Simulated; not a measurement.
Consider a 24-atom cell of (Hf,Zr,Si)OO started in the polar orthorhombic (Pca2_1) structure, site fractions Hf 0.375, Zr 0.375, Si 0.250, short-range order -0.19 among the nearest mixed sites of the first mixed sublattice (0 is random, a negative value favours unlike neighbours), space group P1 at the end, its cell sheared by up to 4° against the end member's. Its start:

```xyz
24
Lattice="0.2140 4.8926 4.9731 0.3182 -4.9703 5.0491 5.4829 -4.9866 0.3119" Properties=species:S:1:pos:R:3 pbc="T T T"
Zr     0.5632    -3.5458     6.4060
Zr     0.5312     1.2878     6.0177
Hf     5.3803    -6.2740     3.8789
Si     5.1802    -1.1417     3.7882
Si     2.7027     0.9772     3.7203
Hf     2.6096    -3.9771     3.6695
Zr     3.2298    -1.4874     6.3572
Hf     3.3322    -6.4036     6.4472
O      2.4183    -4.6296     7.2499
O      2.2734     0.2197     6.8294
O      3.7339    -5.2009     4.7852
O      3.6404    -0.2873     4.4043
O      1.0442     0.1622     4.3493
O      0.8293    -4.8476     4.3292
O      4.6151    -5.1868     2.3102
O      5.0992    -5.3186     7.2695
O      4.1163    -2.8420     7.8795
O      3.9647    -2.5869     2.8731
O      2.3267     2.0837     4.9710
O      2.1039    -2.6854     5.1589
O      4.9557    -7.3700     5.4730
O      4.9639    -2.2128     5.2261
O      1.3037    -2.1206     7.7103
O      1.2904    -2.3130     2.4617
```

Method: r2SCAN (plane waves to 500 eV, PAW). Scalar-relativistic, without spin–orbit coupling. Its k-point mesh 4×4×4, Fermi–Dirac width 0.01 eV.

Question: Predict the alloy's volume, bond lengths and gap.

Answer: 
```
Property                                                                                                                                                                                                                            Result
--------------------------------------------------------  --------------------------------------------------------------------------------------------------------------------------------------------------------------------------------
volume per atom                                                                                                                                                                                                                   10.80 Å³
O–Zr bonds (within 1.22 times the sum of covalent radii)                                                                                                                                      2.216 Å on average, from 1.994 to 2.914 (22)
Hf–O bonds (within 1.22 times the sum of covalent radii)                                                                                                                                      2.135 Å on average, from 1.971 to 2.563 (20)
O–Si bonds (within 1.22 times the sum of covalent radii)                                                                                                                                      1.804 Å on average, from 1.706 to 2.019 (11)
check of the structure type                               not passed: over a tenth of the atoms count other neighbours than the ideal type within 1.2 times their shortest bond (scaled by covalent radii), so no mixing enthalpy is given
r2SCAN gap over the mesh and listed points off it                                                                                                                                                                                  4.23 eV
```
